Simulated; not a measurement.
## SrTe: band gap against strain

SrTe (rock salt, Fm-3m, 37.917 Å³/atom at rest, cube axes along x, y and z) under an equal strain ε along all three axes. PBE in a plane-wave DFT program (PAW, default set), 420 eV, 9×9×9 Γ-centred mesh, Fermi-Dirac smearing 0.05 eV; ions are relaxed within the symmetry of each cell. Gaps are the smallest over the k-mesh and a band path, without spin-orbit coupling; in all rows the valence edge lies at Γ and the conduction edge at about 0.9 Å⁻¹ from Γ.

Here s stands for strain and Eg for gap.

```
strain (%)  gap (eV)
----------  --------
-1.50           1.67
-1.00           1.71
-0.50           1.75
0.00            1.78
0.50            1.82
1.00            1.85
1.50            1.89
3.00               ?
```

The 7 complete rows are fitted with a straight line, Eg against s. Means: s 0, Eg 1.781. About the means, the sum of products is 0.50500 and the sum of squares of s is 7.0000; the slope is their ratio. Least squares gives Eg = 1.781 + 0.0721·s. Residuals (row less fit): -0.003, 0.001, 0.005, -0.001, 0.003, -0.003, 0.001; standard error 0.003 (degrees of freedom: 5). Over these rows the gap moves by 7.2 ± 0.1 eV per unit strain, or 2.4 eV per unit of ln V.

### Question
What does the fit predict for Eg at s = 3.00, and how far is the calculated value from it?

### Answer
Eg = 1.781 + 0.0721 × 3.0 = 1.997 eV. The calculation gives 1.97 eV, 0.027 eV below the prediction (9.0 % of the range of Eg over all eight rows, this one included). The row lies outside the fitted rows, so this is an extrapolation. The fitted rows scatter only by rounding.

Other structures, which can take over under pressure, weren't tried. Spin-orbit coupling is left out, which can shift this property for SrTe. Rows are the converged runs of the series near zero and its far end; series whose fitted rows scatter by over a few per cent of the range, as at a crossing or softening among them, aren't shown in this form. Most that stay on the fit to the last digits aren't either.
